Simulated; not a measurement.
Start from Ca in the fcc (Cu type) structure (space group Fm-3m, No. 225; a = 5.5265 Å).

It is then changed as follows: cell and atoms relaxed at P = 9 GPa.

Levels (PAW): PBE (420 eV, spin-orbit coupling left out); r2SCAN (500 eV, without spin-orbit coupling); HSE06 (420 eV, no spin-orbit coupling); PBE+SOC (420 eV, spin-orbit coupling included); HSE06+SOC (420 eV, noncollinear with spin-orbit coupling).

One geometry, relaxed with PBE, under each level:

```json
[
 {"level": "PBE", "band gap": "under 0.05 eV", "lowest conduction level above the VBM at special points": "L 0.25 eV; X 0.30 eV; U 0.35 eV; K 0.35 eV", "pressure": "9.00 GPa"},
 {"level": "r2SCAN", "band gap": "(withheld)", "lowest conduction level above the VBM at special points": "(withheld)", "pressure": "(withheld)"},
 {"level": "HSE06", "band gap": "(withheld)", "lowest conduction level above the VBM at special points": "–", "pressure": "–"},
 {"level": "PBE+SOC", "band gap": "(withheld)", "lowest conduction level above the VBM at special points": "L 0.25 eV; X 0.30 eV; U 0.35 eV; K 0.35 eV", "pressure": "8.99 GPa"},
 {"level": "HSE06+SOC", "band gap": "(withheld)", "lowest conduction level above the VBM at special points": "–", "pressure": "–"}
]
```

### Question
Give the withheld r2SCAN, HSE06, PBE+SOC and HSE06+SOC results.

### Answer

- r2SCAN, band gap: under 0.05 eV
- r2SCAN, lowest conduction level above the VBM at special points: L 0.18 eV; X 0.49 eV; U 0.51 eV; K 0.51 eV
- r2SCAN, pressure: 9.95 GPa
- HSE06, band gap: zero
- PBE+SOC, band gap: under 0.05 eV
- HSE06+SOC, band gap: zero

Higher levels are single points at the geometry relaxed with the first level. HSE06 was sampled on its mesh, a few special points and the semilocal edge points, so its gap is an upper bound. The values under 0.05 eV are no sign of a semiconductor: compressed fcc Ca is a semimetal whose bands, without spin-orbit coupling, cross along lines that the sampled k-points can miss. Their difference from HSE06's zero is therefore not an effect of the functional. The spin-orbit shifts are approximate. Each relaxation kept the symmetry of its starting cell; stability was not tested.
